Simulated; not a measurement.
## A computed series for SrCl2: response to strain

Base system: SrCl2 in the fluorite structure (space group Fm-3m, No. 225; a = 6.908 Å). Axes: x, y, z lie along the cube axes.

Strains are applied to the cell and any free atomic positions relax.

Method: PBEsol, no SOC.

Notes on the quantities. energy relative to the base: free energy F.

| uniaxial strain ε_zz (%) | energy relative to the base (meV/atom) |
|---|---|
| -3 | 6.0 |
| -2.5 | 4.1 |
| -2 | ? |
| -1.5 | 1.5 |
| -1 | 0.6 |
| -0.5 | 0.2 |
| 0 | 0.0 |

Question: Fit ΔE = Aε² + Bε³ (ε in %) to the rows shown and predict the withheld row.

Answer: Least squares on the printed values gives A = 0.632 and B = -0.011 meV/atom (largest residual 0.0 meV/atom); this predicts 2.6 meV/atom, and the run gives 2.6 meV/atom, in agreement.

Stability against distortions was not tested.
